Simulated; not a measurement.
Related cells compared by their band gap.

Cell A: SiB6 (R-3m), 14 atoms in the cell; this is a structure built by hand that this text hasn't matched to a measured one, k-point mesh 8×8×8 on the run's own vectors.
```xyz
14
Lattice="3.0509 1.7614 4.0369 -3.0509 1.7614 4.0369 0.0000 -3.5229 4.0369" Properties=species:S:1:pos:R:3 pbc="T T T"
B     -1.6736    -0.9662     7.7490
B      1.6736     0.9662     4.3618
B      0.0000     1.9325     7.7490
B      0.0000    -1.9325     4.3618
B      1.6736    -0.9662     7.7490
B     -1.6736     0.9662     4.3618
B     -0.9569    -0.5525    10.6776
B      0.9569     0.5525     1.4332
B      0.0000     1.1050    10.6776
B      0.0000    -1.1050     1.4332
B      0.9569    -0.5525    10.6776
B     -0.9569     0.5525     1.4332
Si     0.0000     0.0000     7.2265
Si     0.0000     0.0000     4.8843
```

Cell B: Si(B6C)2 (R-3m), 15 atoms in the cell; this is a structure built by hand that this text hasn't matched to a measured one, k-point mesh 8×8×8 on the run's own vectors.
```xyz
15
Lattice="2.8235 1.6302 4.2220 -2.8235 1.6302 4.2220 0.0000 -3.2603 4.2220" Properties=species:S:1:pos:R:3 pbc="T T T"
B     -1.3929     0.8042     4.4950
B      1.3929    -0.8042     8.1710
B      1.3929     0.8042     4.4950
B     -1.3929    -0.8042     8.1710
B      0.0000    -1.6084     4.4950
B      0.0000     1.6084     8.1710
B     -0.9067     0.5235     1.4339
B      0.9067    -0.5235    11.2321
B      0.9067     0.5235     1.4339
B     -0.9067    -0.5235    11.2321
B      0.0000    -1.0470     1.4339
B      0.0000     1.0470    11.2321
C      0.0000     0.0000     4.6173
C      0.0000     0.0000     8.0486
Si     0.0000     0.0000     6.3330
```

All numbers come from an electronic-structure code, plane waves with PAW, the program's default PAW set, cutoff 420 eV, 500 eV for r2SCAN. The structures are at rest with PBE; other levels are single points on them. HSE06 runs on coarser k-point meshes, its gaps mended by the PBE difference between the two meshes. Some cells are metallic or hold partly filled levels, where a hybrid on a coarse mesh is less sure. Neutral cells; Fermi-Dirac smearing of at most 0.05 eV in the solids, energies taken to zero width. The lattices are those relaxed with PBE, so at other levels the solids can be strained, which adds to the spread. The structures are the rest points that the relaxations reached, not proven lowest. A dispersion term ran beside these levels; it doesn't touch the electrons. Gaps are highest filled to lowest empty Kohn-Sham level on the run's k-point mesh, states of defects and surfaces included; edges off the mesh make the true gap smaller, and under 0.08 eV counts as none.

**Question.** What does HSE06 give for the band gap of each cell (eV)?

**Answer.** 
```json
[
 {"cell": "A", "HSE06": "none"},
 {"cell": "B", "HSE06": "2.36"}
]
```

With HSE06 the value of B exceeds that of A by 2.36 eV.

**Question.** How do the other levels compare?

**Answer.** 
```csv
cell,PBE,r2SCAN
A,none,none
B,1.66 (indirect),1.84 (indirect)
```

With PBE the value of B exceeds that of A by 1.66 eV. With r2SCAN the value of B exceeds that of A by 1.84 eV.
